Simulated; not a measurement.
Base system: GaN in the zinc blende structure (space group F-43m, No. 216; a = 4.5485 Å). Axes: x, y, z lie along the cube axes.

Level of theory: PBE, PAW, cutoff 420 eV, no spin-orbit coupling.

For the base:

The band gap comes out as 1.54 eV.

Perturbation: the cell is compressed by 1.00 % along z with no lateral relaxation; the atoms relax in the strained cell.

Q: What does the calculation give for the band gap and stress after the change?

A: The band gap grows by 0.03 eV (1.54 eV → 1.57 eV); the stress (xx, yy, zz, yz, xz, xy; compression positive) comes out as (1.37, 1.37, 2.56, 0.00, 0.00, 0.00) GPa.

No phonon test of stability was made. This is not the structure that GaN has at room temperature and ambient pressure.
